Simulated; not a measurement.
By hand: surface energy of the Zr(0001) slab, the mean of its two faces

Subject: the surface energy of the Zr(0001) slab, the mean of its two faces. Reaction: 16 Zr (hcp) → cell A.

A: a slab of Zr (hcp, P6₃/mmc) cut along (0001), 16 atoms, hexagonal cell of 3.23 Å (9.0 Å²), symmetry P-3m1, 38.6 Å thick under 16 Å of vacuum, in-plane vectors held at the crystal's; planes from bottom to top: Zr × 16; all atoms within 0.5 Å of the crystal's sites, so no reconstruction; spin state with PBE: run without spin.

Setting: static, neutral cells (PAW) whose structures rest at the PBE level. The program runs with its default PAW set. A dispersion term (D3(BJ), or D4 for r2SCAN) was computed beside these levels and is taken off wherever the name lacks it.

Total energies of the cells in eV, at zero smearing width. They compare only within one column; the weights balance every element.

```tsv
cell	atoms	weight	PBE
A: Zr(0001) slab	16	+1	-66939.55741
Zr (hcp)	2	−8	-8367.67067
```

PBE: (-66939.55741) − 8 × (-8367.67067) = 1.8079 eV; dividing by 2 × 9.039 Å² and converting at 16.022 J/m² per eV/Å² gives 1.60 J/m².
